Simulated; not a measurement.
Start of a relaxation of (Si)7/(InP)7 zinc blende (110) superlattice on AlAs:

```yaml
crystal:
  lattice:
    - [4.05122, 0.00000, 0.00000]
    - [0.00000, 5.72716, 0.00000]
    - [0.00000, 0.00000, 28.23235]
  atoms:
    - { symbol: Si, position: [0.00000, 0.00000, 0.00000] }
    - { symbol: Si, position: [0.50000, 0.25000, 0.00000] }
    - { symbol: Si, position: [0.50000, 0.50000, 0.06621] }
    - { symbol: Si, position: [0.00000, 0.75000, 0.06621] }
    - { symbol: Si, position: [0.00000, 0.00000, 0.13243] }
    - { symbol: Si, position: [0.50000, 0.25000, 0.13243] }
    - { symbol: Si, position: [0.50000, 0.50000, 0.19864] }
    - { symbol: Si, position: [0.00000, 0.75000, 0.19864] }
    - { symbol: Si, position: [0.00000, 0.00000, 0.26485] }
    - { symbol: Si, position: [0.50000, 0.25000, 0.26485] }
    - { symbol: Si, position: [0.50000, 0.50000, 0.33107] }
    - { symbol: Si, position: [0.00000, 0.75000, 0.33107] }
    - { symbol: Si, position: [0.00000, 0.00000, 0.39728] }
    - { symbol: Si, position: [0.50000, 0.25000, 0.39728] }
    - { symbol: In, position: [0.50000, 0.50000, 0.46871] }
    - { symbol: P, position: [0.00000, 0.75000, 0.46871] }
    - { symbol: In, position: [0.00000, 0.00000, 0.54535] }
    - { symbol: P, position: [0.50000, 0.25000, 0.54535] }
    - { symbol: In, position: [0.50000, 0.50000, 0.62200] }
    - { symbol: P, position: [0.00000, 0.75000, 0.62200] }
    - { symbol: In, position: [0.00000, 0.00000, 0.69864] }
    - { symbol: P, position: [0.50000, 0.25000, 0.69864] }
    - { symbol: In, position: [0.50000, 0.50000, 0.77528] }
    - { symbol: P, position: [0.00000, 0.75000, 0.77528] }
    - { symbol: In, position: [0.00000, 0.00000, 0.85193] }
    - { symbol: P, position: [0.50000, 0.25000, 0.85193] }
    - { symbol: In, position: [0.50000, 0.50000, 0.92857] }
    - { symbol: P, position: [0.00000, 0.75000, 0.92857] }
```

These are PBE (plane waves to 420 eV, PAW) values and carry that method's errors. Spin–orbit coupling is left out. Its k-point mesh 6×4×1, Fermi–Dirac width 0.01 eV.

Held fixed: cell quantities a, b, angles; free forces relaxed under 0.02 eV/Å.

### Question
What does it relax into, and how much energy is released?

### Answer
The energy falls by 0.874 eV, and the end has space group Pmm2, which the start had and the run cannot lower.

```yaml
crystal:
  lattice:
    - [4.05122, 0.00000, 0.00000]
    - [0.00000, 5.72716, 0.00000]
    - [0.00000, 0.00000, 28.41167]
  atoms:
    - { symbol: Si, position: [0.00000, 0.98257, 0.99920] }
    - { symbol: Si, position: [0.50000, 0.21507, 0.00053] }
    - { symbol: Si, position: [0.50000, 0.47396, 0.06591] }
    - { symbol: Si, position: [0.00000, 0.71490, 0.06446] }
    - { symbol: Si, position: [0.00000, 0.97511, 0.13140] }
    - { symbol: Si, position: [0.50000, 0.21857, 0.13220] }
    - { symbol: Si, position: [0.50000, 0.47463, 0.19864] }
    - { symbol: Si, position: [0.00000, 0.71845, 0.19864] }
    - { symbol: Si, position: [0.00000, 0.97511, 0.26588] }
    - { symbol: Si, position: [0.50000, 0.21857, 0.26508] }
    - { symbol: Si, position: [0.50000, 0.47396, 0.33138] }
    - { symbol: Si, position: [0.00000, 0.71490, 0.33282] }
    - { symbol: Si, position: [0.00000, 0.98257, 0.39808] }
    - { symbol: Si, position: [0.50000, 0.21507, 0.39675] }
    - { symbol: In, position: [0.50000, 0.50359, 0.46745] }
    - { symbol: P, position: [0.00000, 0.78075, 0.46776] }
    - { symbol: In, position: [0.00000, 0.02609, 0.54481] }
    - { symbol: P, position: [0.50000, 0.29030, 0.54658] }
    - { symbol: In, position: [0.50000, 0.52614, 0.62271] }
    - { symbol: P, position: [0.00000, 0.78953, 0.62174] }
    - { symbol: In, position: [0.00000, 0.02540, 0.69864] }
    - { symbol: P, position: [0.50000, 0.28839, 0.69864] }
    - { symbol: In, position: [0.50000, 0.52614, 0.77457] }
    - { symbol: P, position: [0.00000, 0.78953, 0.77554] }
    - { symbol: In, position: [0.00000, 0.02609, 0.85247] }
    - { symbol: P, position: [0.50000, 0.29030, 0.85070] }
    - { symbol: In, position: [0.50000, 0.50359, 0.92983] }
    - { symbol: P, position: [0.00000, 0.78075, 0.92952] }
```
